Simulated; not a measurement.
A geometry from early in the relaxation of H2S on the 1x1 (10-10) surface of wurtzite ZnO (cut with top plane O + Zn), one in a 2x1 cell, started at the site 'top Zn'.

Host crystal: wurtzite ZnO, with a band gap (PBE, scalar-relativistic without spin-orbit coupling).

```xyz
35
Lattice="6.5590 0.0000 0.0000 0.0000 5.2938 0.0000 0.0000 0.0000 28.5000" Properties=species:S:1:pos:R:3 pbc="T T T"
O      1.6397     1.9981     9.5337
O      4.9192     1.9981     9.5337
Zn     1.6397     5.4592     9.8703
Zn     4.9192     5.4592     9.8703
O      0.0000     4.6170    10.4747
O      3.2795     4.6170    10.4747
Zn     0.0000     2.6193    10.3425
Zn     3.2795     2.6193    10.3425
O      0.0000     1.9680    12.3364
O      3.2795     1.9680    12.3364
Zn     0.0000     5.2726    12.4339
Zn     3.2795     5.2726    12.4339
O      1.6397     4.6064    13.3227
O      4.9192     4.6064    13.3227
Zn     1.6397     2.5965    13.2567
Zn     4.9192     2.5965    13.2567
O      1.6397     1.9595    15.1773
O      4.9192     1.9595    15.1773
Zn     1.6397     5.2434    15.2433
Zn     4.9192     5.2434    15.2433
O      0.0000     4.6149    16.1636
O      3.2795     4.6149    16.1636
Zn     0.0000     2.6257    16.0661
Zn     3.2795     2.6257    16.0661
O      0.0000     1.9701    18.0253
O      3.2795     1.9701    18.0253
Zn     0.0000     5.2662    18.1575
Zn     3.2795     5.2662    18.1575
O      1.6397     4.6449    18.9663
O      4.9192     4.6449    18.9663
Zn     1.6397     2.8123    18.6297
Zn     4.9192     2.8123    18.6297
S      1.6397     2.8123    21.4663
H      2.5697     3.7823    21.5663
H      2.5697     1.8423    21.5663
```

Slab: 35 atoms, 9.4 Å thick at the start under the adsorbate (thin: gaps and levels are the slab's own); k 3x4x1, smearing 0.01 eV, dipole-corrected; one frame; no symmetry held; no spin, no spin-orbit, no U.

**Question.** Which of the free atoms feel forces over three tenths of the largest in PBE with D3(BJ) dispersion, and what are they? Held atoms (counted from 1): 1, 2, 3, 4, 5, 6, 7, 8, 9, 10, 11, 12, 13, 14, 15, 16.

**Answer.** 

```tsv
atom	Fx (eV/Å)	Fy	Fz
O29	0.01	0.56	-0.18
Zn31	-0.01	-0.27	0.41
S33	-0.13	-0.25	-0.12
Zn32	0.02	-0.09	-0.23
Zn28	-0.12	0.06	-0.19
Zn27	0.12	0.06	-0.15
O25	-0.15	0.01	-0.13
H35	0.08	-0.14	0.12
O26	0.15	0.00	-0.12
H34	0.06	0.08	-0.16
O30	-0.03	0.00	0.17
```
